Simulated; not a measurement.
Short convergence ladders for TiGe2 (Fddd, 6 atoms in the cell)

```
CELL_PARAMETERS angstrom
      0.00000     4.32191     4.39274
      2.51979     0.00000     4.39274
      2.51979     4.32191     0.00000
ATOMIC_POSITIONS crystal
  Ti 0.75000 0.75000 0.75000
  Ti 0.50000 0.50000 0.50000
  Ge 0.08263 0.41737 0.08263
  Ge 0.41737 0.08263 0.41737
  Ge 0.16737 0.83263 0.16737
  Ge 0.83263 0.16737 0.83263
```

Base method: LDA (PW92), default PAW files made with PBE (plane waves).

Base settings: basis.ecutwfc = 420 eV; kpoints.mp_grid.grid = 6 6 6; hamiltonian.xc = lda; hamiltonian.pseudopotentials = {kind: paw} (the program's default PAW files); scf.occupations.method = gaussian; scf.occupations.width = 0.1 eV.

Core times come from one kind of shared machine, to one figure; runs under 30 s give none.

**Zone-centre phonons against the cutoff**

In this ladder: phonons.method = dfpt.

The mesh stays at the base's, so the ladder's end is converged at best in this setting alone.

Frequencies are those of the unrelaxed cell, without the LO-TO term of polar crystals.

Only quantities that move along the ladder and can be compared are tabulated.

```tsv
basis.ecutwfc	highest zone-centre frequency (cm⁻¹)	lowest optical frequency (cm⁻¹)
210 eV	261.4	-20.8
250 eV	264.3	103.2
295 eV	294.4	91.0
420 eV	285.9	91.8
630 eV	285.9	91.8
```

Coarsest basis.ecutwfc that holds the highest zone-centre frequency within 1 cm⁻¹ of the last step, with all finer ones: 420 eV; the step before is off by 8.5 cm⁻¹.

Coarsest basis.ecutwfc that holds the lowest optical frequency within 2 cm⁻¹ of the last step, with all finer ones: 295 eV; the step before is off by 11 cm⁻¹.

**The force threshold of a relaxation**

On TiGe₂ (C2, 6 atoms in the cell): one atom moved by 0.15 angstrom.

In this ladder: relax = atoms.

The mesh stays at the base's, so the ladder's end is converged at best in this setting alone.

Only quantities that move along the ladder and can be compared are tabulated.

```tsv
relax.f_tol	free energy less the last step's (meV/atom)	largest force left (eV/Å)	relaxation steps	core time / last (rough)
0.2 eV/Å	1.01	0.1508	3	0.5
0.05 eV/Å	0.00	0.0027	3	0.5
0.02 eV/Å	0.00	0.0026	4	0.6
0.001 eV/Å	0.00	0.0009	5	1
```

Coarsest relax.f_tol that holds the largest force left within 0.02 eV/Å of the last step, with all finer ones: 0.05 eV/Å; the step before is off by 0.15 eV/Å.

Coarsest relax.f_tol that holds the free energy within 0.05 meV/atom of the last step, with all finer ones: 0.05 eV/Å; the step before is off by 1.0 meV/atom.

On the base run: the starting cell comes from a database of computed structures (which also holds hypothetical and non-ambient phases and stackings), without a prior relaxation at this level. Its lattice was rescaled by up to half a per cent. Spin polarisation is off. In the base run, with a pressure of about -7 GPa the cell is away from its equilibrium volume at this level.

Keys are those of the program.
